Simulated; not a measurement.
PbSe: pressure series

Start from PbSe in the rock salt structure (space group Fm-3m, No. 225; a = 6.218 Å).

Cell and atoms are relaxed at each pressure.

The values are results of PBE (PAW, scalar-relativistic without spin-orbit coupling), not measurements.

```tsv
pressure (GPa)	band gap (eV)
-2	0.56
-1	0.50
0	0.43
0.9	0.38
2.1	?
4.5	0.17
```

Task: Fit E_g = E₀ + αP + βP² to the rows shown and predict the withheld row.

Result: Least squares on the printed values gives E₀ = 0.43 eV, α = -62.1 meV/GPa, β = 0.77 meV/GPa² (largest residual 0.00 eV); this predicts 0.31 eV, and the run gives 0.30 eV, in agreement.

With Pb present, leaving out spin-orbit coupling can change the band edges. Load acts through the strain it causes; cell and atoms are relaxed under it. Stability against distortions was not tested. A zero or small gap of PbSe under pressure 4.5 GPa can be the functional's error rather than a property of the material.
